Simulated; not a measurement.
A run: Y with a change (tensor shear ε_xy = −0.82 %); r2SCAN (plane waves to 500 eV, PAW, no SOC), earlier PAW set.

Input:

Input:
```yaml
crystal:
  lattice:
    - [3.6808577532, -0.0301830336, 0]
    - [-1.8665681504, 3.2028078388, 0]
    - [0, 0, 5.7213180559]
  atoms:
    - { symbol: Y, position: [0.3333333333, 0.6666666667, 0.75] }
    - { symbol: Y, position: [0.6666666667, 0.3333333333, 0.25] }
basis: { ecutwfc: 500, ecutrho_ratio: 4, xc_grid: 4, fft_grid_basis: typed }
kpoints: { mp_grid: { grid: [18, 18, 10] } }
hamiltonian:
  xc: r2scan
  dispersion: none
  pseudopotentials: { paw: { folder: ./paw }, kind: paw }
scf: { occupations: { method: fermi_dirac, width: 0.1 }, convergence: { dr2_threshold: 0.0000000002 } }
relax: { f_tol: 0.005, max_steps: 50 }
output: { forces: true, stress: true }
checkpoint: { write: state.ck, write_every: 1000 }
```

Output (explanatory and most iteration lines left out):

```
Relaxation: its limit of steps is 50 (relax.max_steps)
Pseudopotential: Y, paw, valence charge 11
Crystal: 2 atoms, lattice volume = 67.127 Å³
Basis set: ecut = 500 eV, 1713 PW (Γ), exchange–correlation on 108×120×180 points (64 copies of the dense FFT grid, shifted against one another)
Bands: 15, of which v1, the nominal top of the filled ones, is band 11 counted from 1 (10 counted from 0)
Symmetry: 4 space group operations
Space group: P21/m (ITA 11), of the structure as read, at distance tolerance 4.1e-5 Å
k-points: 984 of 3240
Functional: x = r2scan, c = r2scan; τ floored in thin density (d = 2e-4 eV/Å³)
SCF iter   1: F=—  HF=-7719.443282 eV  |F-HF|=—  |Δ(HF+E_count)|=         —  Δρ=1.65e-2  dr2=2.62e-1  dr2_τ=3.36e-3  ethr=1.21e-3  ⟨swp⟩=1.0  Hψ=87577  notcnv=0
SCF iter   2: F=—  HF=-7719.525106 eV  |F-HF|=—  |Δ(HF+E_count)|=   8.18e-2  Δρ=1.12e-2  dr2=1.22e-1  dr2_τ=1.38e-3  ethr=1.19e-3  ⟨swp⟩=3.0  Hψ=26070  notcnv=0
SCF 1 converged in 9 iterations: F = -7719.512380 eV  dr2 = 2.21e-11
relax step   1: F+E_penalty+E_count = -7719.51237950 eV  Δ(F+E_penalty+E_count) = +0.000e0 eV  max|allowed force component| = 2.953e-2 eV/Å  Δτ_max = 0.0000 Å  (9 SCF iters, accepted)
Crystal: 2 atoms, lattice volume = 67.127 Å³
SCF iter   1: F=—  HF=-7719.501443 eV  |F-HF|=—  |Δ(HF+E_count)|=         —  Δρ=5.82e-4  dr2=1.07e-4  dr2_τ=1.84e-2  ethr=4.43e-7  ⟨swp⟩=2.8  Hψ=61417  notcnv=0
SCF iter   2: F=—  HF=-7719.512708 eV  |F-HF|=—  |Δ(HF+E_count)|=   1.13e-2  Δρ=3.89e-4  dr2=7.44e-5  dr2_τ=4.98e-6  ethr=4.43e-7  ⟨swp⟩=3.0  Hψ=29011  notcnv=0
SCF 2 converged in 8 iterations: F = -7719.512753 eV  dr2 = 1.77e-10
relax step   2: F+E_penalty+E_count = -7719.51275349 eV  Δ(F+E_penalty+E_count) = -3.740e-4 eV  max|allowed force component| = 2.381e-3 eV/Å  Δτ_max = 0.0138 Å  (8 SCF iters, accepted)
Crystal: 2 atoms, lattice volume = 67.127 Å³
SCF iter   1: F=—  HF=-7719.512753 eV  |F-HF|=—  |Δ(HF+E_count)|=         —  Δρ=6.52e-7  dr2=1.77e-10  dr2_τ=3.66e-11  ethr=1.00e-12  ⟨swp⟩=1.0  Hψ=89278  notcnv=0
SCF iter   2: F=-7719.512753 eV  HF=-7719.512753 eV  |F-HF|=3.27e-11  |Δ(HF+E_count)|=  1.33e-10  Δρ=4.02e-7  dr2=8.55e-11  dr2_τ=1.32e-11  ethr=1.00e-12  ⟨swp⟩=3.9  Hψ=43285  notcnv=0
SCF 3 converged in 2 iterations: F = -7719.512753 eV  dr2 = 8.55e-11
SCF converged after 2 iterations
Free energy (F): -7719.512753 eV
Internal energy: -7719.396589 eV  (E = F + TS)
E sigma→0 (E₀):  -7719.454671 eV
Entropy (-TS):   -0.116164 eV (-58.082 meV/atom)
Fermi energy:    9.163770 eV
--- Forces (eV/Å), atoms counted from 1 ---
  atom   1  Y     -0.00238784     0.00011785    -0.00000000
  atom   2  Y      0.00238784    -0.00011785     0.00000000
--- Stress (GPa, compression-positive) ---
        0.003913       0.367828      -0.000000
        0.367828       0.010638      -0.000000
       -0.000000      -0.000000       0.003478
  P = ⅓ Tr σ = 0.0060 GPa (0.060 kbar)
--- Relaxed structure (2 steps of the walk, 2 accepted, 0 SCFs on fresh bases) ---
  atoms:
    - { symbol: Y, position: [0.33709371947634414, 0.6667024101500428, 0.7500000000000001] }
    - { symbol: Y, position: [0.6629062805236559, 0.33329758984995705, 0.25000000000000006] }
```

The cells carry an imposed strain or load. No phonon test of stability was made. The final runs are not spin-polarised. The cell was made from Y in the hcp (Mg type) structure (space group P6_3/mmc, No. 194) by this change: tensor shear ε_xy = −0.82 %.
